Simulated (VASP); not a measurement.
CaF2: transverse stress against strain

CaF2 (fluorite, Fm-3m, 13.987 Å³/atom and stress up to 0.12 GPa in the relaxed cell, cube axes along x, y and z) under an equal strain ε along x and y, with z held. PBE in VASP (plane waves, PAW), 600 eV, 10×10×10 Γ-centred mesh, Gaussian smearing 0.05 eV; ions are relaxed, or left where forces stay under 0.02 eV/Å, within the symmetry of each cell. Stress is positive for a compressed cell.

Here s stands for strain and y for stress zz.

```csv
strain (%),stress zz (GPa)
-3.00,?
-1.50,1.23
-1.00,0.75
-0.50,0.30
0.00,-0.12
0.50,-0.51
1.00,-0.88
1.50,-1.22
```

The 7 complete rows are fitted with a straight line, y against s. Means: s 0, y -0.064. About the means, the sum of products is -5.7100 and the sum of squares of s is 7.0000; the slope is their ratio. Least squares gives y = -0.064 - 0.8157·s. Residuals (row less fit): 0.070, -0.002, -0.044, -0.056, -0.038, 0.000, 0.068; standard error 0.057 (degrees of freedom: 5). The slope gives the elastic constant 2C12 = 82 ± 2 GPa (± standard error of the fit, which holds the terms cut off).

Question: Estimate the missing y (s = -3.00); what did the run itself give?

Answer: y = -0.064 - 0.8157 × (-3.0) = 2.383 GPa. The calculation gives 2.89 GPa, 0.507 GPa above the prediction (12.3 % of the range of y in the table). The row lies outside the fitted rows, so this is an extrapolation. From the scatter of the fitted rows alone, a prediction at this place has a standard error of 0.088 GPa, so the miss is 5.8 times that.

A polynomial of degree 2 through the 12 other runs of the series gives 2.85 there, so most of the miss is curvature that the fit leaves out. Rows are the converged runs of the series near zero and its far end, less any whose ions stayed unrelaxed beside relaxed ones; series whose fitted rows scatter by over a few per cent of the range, as at a crossing or softening among them, aren't shown in this form. Most that stay on the fit to the last digits aren't either.
